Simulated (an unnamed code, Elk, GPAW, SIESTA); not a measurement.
Code comparison for HgI2 (Cmc2_1, 6 atoms in the cell)

Self-consistent single point.

```
CELL_PARAMETERS angstrom
      2.46657    -3.70211     0.00000
      2.46657     3.70211     0.00000
      0.00000     0.00000    13.90428
ATOMIC_POSITIONS crystal
  Hg 0.65651 0.34349 0.00125
  Hg 0.34349 0.65651 0.50125
  I  0.60265 0.39735 0.63110
  I  0.39735 0.60265 0.13110
  I  0.08497 0.91503 0.37094
  I  0.91503 0.08497 0.87094
```

Shared settings, as the unnamed code writes them: kpoints.mp_grid.grid = 6 6 2; scf.occupations.method = fixed. Potentials and cutoffs stand in the table.

| code | model | pressure (GPa) | largest force (eV/Å) | gap on the mesh (eV) | cutoff |
|---|---|---|---|---|---|
| SIESTA | GGA PBEsol, numerical atomic orbitals DZP, PseudoDojo PBEsol standard norm-conserving potentials (rewritten from UPF to PSML) | -3.42 | 0.360 | 2.522 | grid 350 Ry |
| Elk | PBEsol, all-electron FP-LAPW, Elk's shipped species files, default APW+lo basis | – | – | 2.112 | default |
| unnamed code | PBEsol, PAW files made with PBE | -0.49 | 0.041 | 2.133 | 30.9 Ry |
| GPAW | PBEsol, GPAW PAW datasets PBEsol (made by gpaw-setup) | -0.19 | 0.149 | 2.200 | 550 eV |

Size of the force on each atom (eV/Å): Sizes of forces hide their directions.

```json
[
 {"code": "SIESTA", "Hg1": "0.002", "Hg2": "0.002", "I3": "0.360", "I4": "0.360", "I5": "0.345", "I6": "0.345"},
 {"code": "unnamed code", "Hg1": "0.006", "Hg2": "0.006", "I3": "0.041", "I4": "0.041", "I5": "0.028", "I6": "0.028"},
 {"code": "GPAW", "Hg1": "0.005", "Hg2": "0.005", "I3": "0.149", "I4": "0.149", "I5": "0.133", "I6": "0.133"}
]
```

A dash marks a value that a program does not give, or that is left out as unsure.

Gaps are read on the mesh.

Spin-orbit coupling is off in all the runs, so it plays no part in the differences between the gaps.

The spread over the programs that give each value: pressure within 3.23 GPa; largest force within 0.319 eV/Å; gap on the mesh within 0.410 eV.

SIESTA uses small atom-centred bases, whose incompleteness enters pressures, forces and empty levels differently from a plane-wave cutoff. Elk treats all electrons, but the usual bases taken here (sphere radii, linearisation, local orbitals, empty states) were not tested for convergence, so the values are no reference for the others. The unnamed code's pressure is given at a fixed set of plane waves, as the other plane-wave codes print theirs. In the pressure, SIESTA (by 3.08) lies more than 1 GPa from the median of the plane-wave programs. In the gap, SIESTA (by 0.355) lies more than 0.12 eV from the median of the plane-wave programs. In the force vectors, SIESTA (by 0.312) lies more than 0.08 eV/Å from the median of the plane-wave programs.

On the base mesh (4 4 1) the same programs gave: the unnamed code pressure -0.41 GPa, gap on the mesh 2.173 eV; GPAW pressure -0.10 GPa, gap on the mesh 2.242 eV; Elk gap on the mesh 2.151 eV; SIESTA pressure -3.35 GPa, gap on the mesh 2.545 eV.

The starting cell comes from a database of computed structures (which also holds hypothetical and non-ambient phases and stackings), without a prior relaxation at this level. Its lattice was rescaled by a random factor within 2.5 % of one.

Left out of this page: CP2K (on another mesh).

Keys are those of the unnamed code.
